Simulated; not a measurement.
## PbTe: response to strain

Start from PbTe in the rock salt structure (space group Fm-3m, No. 225).

```xyz
2
Lattice="0.0000 3.2847 3.2847 3.2847 0.0000 3.2847 3.2847 3.2847 0.0000" Properties=species:S:1:pos:R:3 pbc="T T T"
Te     3.2847     3.2847     3.2847
Pb     0.0000     0.0000     0.0000
```

Cartesian axes are those of the cell as printed.

Strains are applied to the cell and any free atomic positions relax; under biaxial strain the out-of-plane vector relaxes too.

Level of theory: PBE (PAW, scalar-relativistic without spin-orbit coupling).

Notes on the quantities. pressure: mean of the normal stresses, compression positive.

```csv
change,band gap,pressure,gap character,volume per atom
base,0.83 eV,-0.01 GPa,–,35.44 Å³
"biaxial strain −2.50 %, plane normal [111], relaxed out of plane",0.42 eV,1.01 GPa,"indirect, T → L",34.55 Å³
"biaxial strain −2.08 %, plane normal [111], relaxed out of plane",0.50 eV,0.84 GPa,"indirect, T → L",34.69 Å³
"biaxial strain −1.67 %, plane normal [111], relaxed out of plane",0.58 eV,0.66 GPa,"indirect, T → L",34.84 Å³
"biaxial strain −0.83 %, plane normal [111], relaxed out of plane",0.71 eV,0.32 GPa,"indirect, T → L",35.14 Å³
"biaxial strain +0.42 %, plane normal [111], relaxed out of plane",0.79 eV,-0.16 GPa,"indirect, L → T",35.58 Å³
"biaxial strain +0.83 %, plane normal [111], relaxed out of plane",0.74 eV,-0.31 GPa,"indirect, L → T",35.73 Å³
"biaxial strain +1.25 %, plane normal [111], relaxed out of plane",0.70 eV,-0.46 GPa,"indirect, L → T",35.87 Å³
"biaxial strain +2.08 %, plane normal [111], relaxed out of plane",0.62 eV,-0.75 GPa,"indirect, L → T",36.15 Å³
"biaxial strain +2.50 %, plane normal [111], relaxed out of plane",0.58 eV,-0.89 GPa,"indirect, L → T",36.29 Å³
```

Spin-orbit coupling, missing from the scalar runs, can matter with Pb and Te. Stability against distortions was not tested. k-point labels follow each cell's own Brillouin zone.
